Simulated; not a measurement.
**What 2 layers does to hypothetical P4/mmm W2N**

Start from W₂N (space group P4/mmm, No. 123; a = 2.9634 Å, c = 4.1602 Å; a hypothetical phase, not in the database extracts checked).

One thing is altered: a free-standing slab of 2 layers (3 atoms: one layer of W and N, one of W alone) is cut normal to the stacking axis, with 15 Å of vacuum and the in-plane cell relaxed.

The values are results of PBE-D3(BJ) (PAW, scalar-relativistic without spin-orbit coupling), not measurements. Γ-centred 16×16×1 mesh, Fermi–Dirac width 0.05 eV, for the changed cell.

| quantity | base | changed | shift |
|---|---|---|---|
| layer's space group (with vacuum) | – | P4mm (No. 99) | – |
| shortest interatomic distance | 2.080 Å | 2.062 Å | -0.018 Å |
| band gap | zero | zero | – |
| excess energy per area of both faces (slab less bulk energy over the cell's area: the sum for two unlike faces, one of W and N, one of W) (uncertain by up to 0.06 J/m²) | – | 6.15 J/m² | – |
| thickness between the outermost nuclei | – | 2.15 Å | – |
| in-plane lattice parameter a | 2.963 Å | 2.892 Å | -0.071 Å |

Slab and bulk use different k-meshes, which limits the precision of the excess energy. No phonon test of stability was made. The base started in P4/nmm and relaxed to P4/mmm at this level. All final runs are without spin polarisation. An odd electron count without spin: W2N. The D3 term's C6 switches between coordination references near this geometry, which can add small steps to energies.
